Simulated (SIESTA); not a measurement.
SIESTA run on CaAl₂Zn₂ (I4mm, 5 atoms in the cell): self-consistent single point.

Level of theory: LDA PW92, numerical atomic orbitals TZP, PseudoDojo LDA standard norm-conserving potentials (rewritten from UPF to PSML) in SIESTA 5.4.2.

The change in words: lattice scaled by 0.98; kgrid.MonkhorstPack: 5 5 5 → 6 6 6. Reference geometry:
```
CELL_PARAMETERS angstrom
     -2.05088     2.05088     5.72521
      2.05088    -2.05088     5.72521
      2.05088     2.05088    -5.72521
ATOMIC_POSITIONS crystal
  Ca 0.00437 0.00437 0.00000
  Al 0.25000 0.75000 0.50000
  Al 0.75000 0.25000 0.50000
  Zn 0.39187 0.39187 0.00000
  Zn 0.60813 0.60813 0.00000
```

Reference input (self-consistent single point, DFT, LDA PW92, numerical atomic orbitals TZP, PseudoDojo LDA standard norm-conserving potentials (rewritten from UPF to PSML)): XC.functional = LDA; XC.authors = PW92; potentials = PseudoDojo LDA standard; PAO.BasisSize = TZP; PAO.EnergyShift = 0.005 Ry; MeshCutoff = 300 Ry; kgrid.MonkhorstPack = 5 5 5; OccupationFunction = MP; OccupationMPOrder = 0; ElectronicTemperature = 0.1 eV; MaxSCFIterations = 150; SCF.Mixer.Method = Pulay. This run's input differs from it in these lines:

```diff
@@ -13,5 +13,5 @@
 %block LatticeVectors
-    -2.050883000    2.050883000    5.725209000
-     2.050883000   -2.050883000    5.725209000
-     2.050883000    2.050883000   -5.725209000
+    -2.009865000    2.009865000    5.610705000
+     2.009865000   -2.009865000    5.610705000
+     2.009865000    2.009865000   -5.610705000
 %endblock LatticeVectors
@@ -19,7 +19,7 @@
 %block AtomicCoordinatesAndAtomicSpecies
-    -0.000000000    0.000000000    0.050003975  1
-     2.050883000    0.000000000    2.862604500  2
-     0.000000000    2.050883000    2.862604500  2
-     0.000000000   -0.000000000    4.487075302  3
-     0.000000000   -0.000000000    6.963342698  3
+    -0.000000000    0.000000000    0.049003897  1
+     2.009865000    0.000000000    2.805352500  2
+    -0.000000000    2.009865000    2.805352500  2
+    -0.000000000    0.000000000    4.397333937  3
+     0.000000000   -0.000000000    6.824076063  3
 %endblock AtomicCoordinatesAndAtomicSpecies
@@ -32,5 +32,5 @@
 %block kgrid.MonkhorstPack
-    5   0   0  0.0
-    0   5   0  0.0
-    0   0   5  0.0
+    6   0   0  0.0
+    0   6   0  0.0
+    0   0   6  0.0
 %endblock kgrid.MonkhorstPack
```

Output, abridged:

```
        iscf     Eharris(eV)        E_KS(eV)     FreeEng(eV)     dDmax    Ef(eV) dHmax(eV)
   scf:    1   -12285.447417   -12468.577543   -12468.596747  6.356410 -2.627539 48.311442
   scf:    2   -12561.886391   -12547.452380   -12547.467051  2.991367 -3.813767  2.745842
   scf:    3   -12548.295417   -12547.972426   -12547.986811  0.226683 -3.799454  0.933025
   scf:    4   -12548.058895   -12548.028541   -12548.041681  0.055673 -3.805470  0.671174
   scf:    5   -12548.038904   -12548.035302   -12548.048151  0.042055 -3.821665  0.181836
   scf:    6   -12548.035962   -12548.035763   -12548.048538  0.012762 -3.828378  0.078812
   scf:    7   -12548.035529   -12548.035756   -12548.048661  0.005810 -3.833555  0.044176
   scf:    8   -12548.035862   -12548.035837   -12548.048702  0.002465 -3.833783  0.009425
   scf:    9   -12548.035801   -12548.035823   -12548.048713  0.001362 -3.833780  0.000334
   scf:   10   -12548.035824   -12548.035824   -12548.048713  0.000091 -3.833784  0.000196
SCF Convergence by DM+H criterion
max |DM_out - DM_in|         :     0.0000907358
max |H_out - H_in|      (eV) :     0.0001955975
SCF cycle converged after 10 iterations

Using DM_out to compute the final energy and forces

siesta: E_KS(eV) =           -12548.0358

siesta: E_KS - E_eggbox =    -12548.0358

siesta: Atomic forces (eV/Ang):
     1    0.000098    0.000098   -0.301333
     2   -0.000064    0.000060    0.099211
     3    0.000060   -0.000064    0.099211
     4   -0.000910   -0.000910    0.028328
     5    0.000919    0.000919    0.074125
   Tot    0.000104    0.000104   -0.000459
   Max    0.301333
   Res    0.088237    sqrt( Sum f_i^2 / 3N )
   Max    0.301333    constrained

Stress tensor Voigt[x,y,z,yz,xz,xy] (kbar):      -15.05      -15.05      -45.38       -0.01       -0.01       -0.04
   [... lines left out ...]
siesta: FreeEng =    -12548.048713
siesta: Cell volume =         90.659058 Ang**3
siesta:          25.15961350         18.24678832  kBar
   [... lines left out ...]

              0.015   0.007   0.015   0.013   0.067   0.126   0.140   0.126

              0.109

mulliken: Qtot =       56.000

Mulliken Atomic Populations:
Atom #   charge [q] valence [e]  Species
     1     0.751781    9.248219  Ca
     2    -0.587751    3.587751  Al
     3    -0.587751    3.587751  Al
     4     0.246979   19.753021  Zn
     5     0.176742   19.823258  Zn
 Total    -0.000000
```

The run converged in 10 iterations. Against the reference run the free energy falls by 15.9 meV/atom, the pressure goes from -2.01 to 2.52 GPa and the largest force goes from 0.246 to 0.301 eV/Å. The lattice and the k-mesh changed together, so these differences mix compression with k-point error. The fall in energy in particular can't be read as the effect of compression: the pressure changes sign between the two cells, so compression alone should change the energy little.

The starting cell comes from a database of computed structures (which also holds hypothetical and non-ambient phases and stackings), without a prior relaxation at this level. Its lattice was rescaled by up to half a per cent. One atom was moved a little off its site on purpose. For this run, on top of that: lattice scaled by 0.98. Values carry the incompleteness of an atom-centred basis.

Cost on one core of a shared machine: roughly 3 min.
